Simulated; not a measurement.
Consider LiCl in the rock salt structure (space group Fm-3m, No. 225; a = 5.150 Å). Axes: x, y, z lie along the cube axes.

Level of theory: PBE (PAW; 420 eV plane waves; no spin-orbit coupling).

Now apply this change: the cell is scaled by 0.9800 in all directions, atoms relaxed at fixed cell.

### Question
Predict the stress tensor and what it implies for the stiffness.

### Answer
Stress of the strained cell less that of the base (GPa, compression positive):
```
   2.20    0.00    0.00
   0.00    2.20    0.00
   0.00    0.00    2.20
```

Then B = −ΔP/(ΔV/V₀) with ΔV/V₀ = -0.0588 gives secant stiffness values (nonlinear terms included at this strain): B ≈ 37 GPa.

As a check, the harmonic strain energy −½ V₀ Δσ:ε is 7.0 meV/atom; the computed energy rise is 6.5 meV/atom.

No phonon test of stability was made.
